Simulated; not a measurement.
Alloy series in Ba

Start from Ba in the bcc (W type) structure (space group Im-3m, No. 229; a = 5.0200 Å).

The other end (x = 1) is Ca in the bcc (W type) structure (space group Im-3m, No. 229; a model cell): 42.15 Å³/atom, gap zero; this end may not be an ambient phase.

Ca replaces a fraction x of Ba; each row is one arrangement (x, atoms in the cell, starting space group or random), fully relaxed.

Levels (PAW): PBE (420 eV, without spin-orbit coupling); r2SCAN (500 eV, spin-orbit coupling left out).

The base cell above is that of PBE; each level relaxes its own structures.

| case | shortest interatomic distance, PBE | shortest interatomic distance, r2SCAN |
|---|---|---|
| x(Ca) = 0.25, 4 atoms, Fm-3m | 4.203 Å | 4.248 Å |
| x(Ca) = 0.333, 3 atoms, P-3m1 | 4.138 Å | 4.128 Å |
| x(Ca) = 0.5, 4 atoms, P2_1/m | 4.132 Å | 4.172 Å |

The two levels differ by at most about 0.045 Å. They disagree on the order of x(Ca) = 0.5, 4 atoms, P2_1/m and x(Ca) = 0.333, 3 atoms, P-3m1.

At both levels the x(Ca) = 0.5 cell left the bcc arrangement during relaxation and ended in Pmma, close to an ordered hcp structure, so its distances are not those of a bcc alloy.

These are small ordered cells, not random alloys; other orderings at the same x differ. Stability against distortions was not tested. This is not the structure that Ca has at room temperature and ambient pressure.
